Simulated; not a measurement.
A structure of rock-salt TaC (1 1 0) on rock-salt PbTe (1 1 0) (film strained to the substrate, started from cuts of the bulks and a machine-learned relaxation; slabs Pb6Te6 and C12Ta12, which can lie off the formulas) off equilibrium:

```
CELL_PARAMETERS angstrom
      4.64655     0.00000     0.04172
      4.64655     6.57122     0.00715
      2.54577     2.05875    24.07907
ATOMIC_POSITIONS crystal
  Pb 0.72106 0.89802 0.14677
  Pb 0.52711 0.32866 0.02257
  Pb 0.61482 0.85878 0.33996
  Pb 0.67042 0.38954 0.23649
  Pb 0.90960 0.71528 0.55526
  Pb 0.58151 0.32301 0.42861
  Te 0.48731 0.83041 0.03830
  Te 0.22795 0.39406 0.14497
  Te 0.17749 0.88291 0.23791
  Te 0.11506 0.35320 0.33807
  Te 0.09537 0.81170 0.43223
  Te 0.94025 0.22252 0.54020
  C  0.64836 0.93628 0.63183
  C  0.13527 0.44892 0.63184
  C  0.87173 0.17421 0.69364
  C  0.37146 0.67448 0.69358
  C  0.10230 0.40440 0.75860
  C  0.60084 0.90589 0.75874
  C  0.33124 0.63818 0.82006
  C  0.83311 0.13658 0.81985
  C  0.56087 0.86987 0.88499
  C  0.06014 0.37089 0.88512
  C  0.78612 0.10720 0.94621
  C  0.29746 0.59530 0.94680
  Ta 0.87129 0.67419 0.69330
  Ta 0.37374 0.17595 0.68817
  Ta 0.13586 0.94335 0.63740
  Ta 0.64071 0.43886 0.63728
  Ta 0.33337 0.13745 0.81834
  Ta 0.83311 0.63679 0.81967
  Ta 0.60137 0.40518 0.75910
  Ta 0.10097 0.90481 0.76032
  Ta 0.79079 0.60655 0.94172
  Ta 0.29710 0.10190 0.94089
  Ta 0.05997 0.86711 0.89030
  Ta 0.56086 0.36952 0.88508
```

All values below come from PBE (plane waves to 420 eV, PAW). Scalar-relativistic, without spin–orbit coupling; the runs are not spin-polarised. Its k-point mesh 8×5×1, Fermi–Dirac width 0.05 eV.

Problem. What forces act on the atoms (eV/Å, in the order given), and what is the pressure?

Solution. 
```
atom      Fx      Fy      Fz
----  ------  ------  ------
Pb1    0.050  -0.094   0.228
Pb2    0.177   0.017   0.202
Pb3   -0.032  -0.042   0.251
Pb4    0.016  -0.056  -0.254
Pb5   -0.203   0.037  -0.217
Pb6   -0.026  -0.034  -0.297
Te7   -0.231   0.015   0.176
Te8   -0.312   0.204   0.705
Te9    0.074  -0.065  -0.092
Te10  -0.141  -0.068   0.058
Te11   0.350   0.129  -0.646
Te12   0.263  -0.061   0.005
C13    0.027   0.432   0.522
C14    0.066  -0.462   0.707
C15   -0.034  -0.021  -0.077
C16    0.030   0.100   0.229
C17    0.010  -0.062  -0.358
C18    0.017   0.080  -0.584
C19   -0.004   0.098   0.340
C20   -0.005  -0.055   0.584
C21    0.044  -0.035   0.054
C22   -0.042  -0.095  -0.245
C23   -0.075  -0.418  -0.655
C24   -0.057   0.409  -0.500
Ta25  -0.028   0.001   0.267
Ta26   0.056   0.069   0.430
Ta27  -0.015   0.257  -1.060
Ta28  -0.058  -0.268  -1.147
Ta29  -0.010  -0.056   0.776
Ta30  -0.021   0.216   0.964
Ta31   0.020  -0.151  -0.992
Ta32  -0.004   0.101  -0.837
Ta33   0.006   0.206   1.022
Ta34   0.010  -0.307   1.124
Ta35  -0.014   0.051  -0.439
Ta36   0.095  -0.075  -0.247
```

Pressure: -3.22 GPa.
